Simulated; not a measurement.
# NaI, response to strain

Consider NaI in the rock salt structure (space group Fm-3m, No. 225; a = 6.528 Å). Axes: x, y, z lie along the cube axes.

Strains are applied to the cell and any free atomic positions relax; under biaxial strain the out-of-plane vector relaxes too.

Level of theory: PBE (plane waves to 420 eV, PAW, no spin-orbit coupling).

Notes on the quantities. pressure: mean of the normal stresses, compression positive.

```csv
change,out-of-plane strain,pressure
base,–,0.01 GPa
"biaxial strain −2.50 %, plane normal [001], relaxed out of plane",…,…
"biaxial strain −2.00 %, plane normal [001], relaxed out of plane",+1.15 %,0.52 GPa
"biaxial strain −1.50 %, plane normal [001], relaxed out of plane",+0.86 %,0.38 GPa
"biaxial strain −1.00 %, plane normal [001], relaxed out of plane",+0.57 %,0.24 GPa
"biaxial strain +0.50 %, plane normal [001], relaxed out of plane",-0.25 %,-0.10 GPa
"biaxial strain +1.00 %, plane normal [001], relaxed out of plane",-0.50 %,-0.20 GPa
"biaxial strain +1.50 %, plane normal [001], relaxed out of plane",-0.75 %,-0.30 GPa
"biaxial strain +2.00 %, plane normal [001], relaxed out of plane",-1.00 %,-0.38 GPa
"biaxial strain +3.00 %, plane normal [001], relaxed out of plane",-1.50 %,-0.53 GPa
```

**Question.** Complete the table.

**Answer.** 
- biaxial strain −2.50 %, plane normal [001], relaxed out of plane, out-of-plane strain: +1.45 %
- biaxial strain −2.50 %, plane normal [001], relaxed out of plane, pressure: 0.67 GPa

Whether these cells are dynamically stable was not tested.

The program is a quantum-chemistry and plane-wave code.
